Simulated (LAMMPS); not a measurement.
Molecular dynamics of CuAu, 4312 atoms, at 1080 K and 0 GPa, started as the L1_0 crystal.

Method: classical MD, pair style eam, the elements' _u3.eam files (universal-3 set of Foiles, Baskes and Daw); code LAMMPS.

```yaml
state_found: crystal, but no longer L1_0 (the tetragonal cell turned into the cubic B2, or CsCl, type); no diffusion seen in 30 ps
density: 14.2053 ± 0.0005 g/cm³
volume_per_atom: 15.2264 ± 0.0005 Å³
enthalpy_per_atom: -3.5195 ± 0.0001 eV
first peak of g(r), Au-Cu: 2.64 Å, height 5.1
coordination number of Au by Cu: 8.0 (counted to 3.94 Å)
coordination number of Cu by Au: 8.0 (counted to 3.94 Å)
first peak of g(r), Cu-Cu: 2.99 Å, height 1.7
coordination number of Cu by Cu: 6.07 (counted to 3.78 Å)
first peak of g(r), Au-Au: 3.00 Å, height 2.2
coordination number of Au by Au: 5.97 (counted to 3.74 Å)
most common Au-Cu-Cu angle: in the 3° bin centred on 52.5° (mean of all 90°)
most common Cu-Cu-Cu angle: in the 3° bin centred on 91.5° (mean of all 105°)
most common Au-Cu-Au angle: in the 3° bin centred on 67.5° (mean of all 100°)
mean_frequency_of_the_velocity_spectrum: 3.1 THz
cost: about 4 core-minutes (a rough figure)
```

Potential: the _u3.eam files of the LAMMPS distribution; the Cu file's header cites Foiles et al, Phys Rev B, 33, 7983 (1986).

Caution: in nature CuAu is a disordered fcc solid solution at this temperature. The B2 form is what this potential gives from an L1_0 start, and all values above belong to it. Caution: a run this short can hold a crystal over, or a liquid under, the potential's melting point.

States go by the mean squared displacement: a species diffuses where it passes 1.5 Å², still rises and gives D over 1e-6 cm²/s; a crystal has left its structure where atoms lie 0.35 Å off their sites on average or a cubic box changes its shape by 3 %. These tests don't catch a tetragonal cell that turns cubic; the B2 form shows in the box edges and in the 8 unlike and 6 like neighbours.

Errors shown are sampling errors alone.
